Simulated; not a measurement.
The parent structure is InAs in the zinc blende structure (space group F-43m, No. 216; a = 6.1863 Å). Axes: x, y, z lie along the cube axes.

Level of theory: PBE, PAW, cutoff 420 eV, no spin-orbit coupling.

Strains are applied to the cell and any free atomic positions relax.

One change was made to it. Results:

```tsv
quantity	base	after
energy relative to the base (free energy F)	0 meV/atom	+2.5 meV/atom
band gap	zero	zero
pressure (mean of the normal stresses, compression positive)	0.0 GPa	-0.9 GPa
```

Problem. Which change produced these results?
A) uniaxial strain ε_zz = −1.00 %
B) uniaxial strain ε_zz = +2.00 %
C) uniaxial strain ε_zz = +0.50 %

Solution. B, uniaxial strain ε_zz = +2.00 %. For comparison, the energy relative to the base in the other runs: uniaxial strain ε_zz = +0.50 % gives +0.2 meV/atom; uniaxial strain ε_zz = −1.00 % gives +0.7 meV/atom.

A case with no gap was solved on a k-mesh chosen for an insulator, which is coarse for it. Stability against distortions was not tested. All final runs are without spin polarisation. Gaps under 0.05 eV, about the width of the smearing, are given as zero. The zero or small gap of InAs can change with the level of theory.
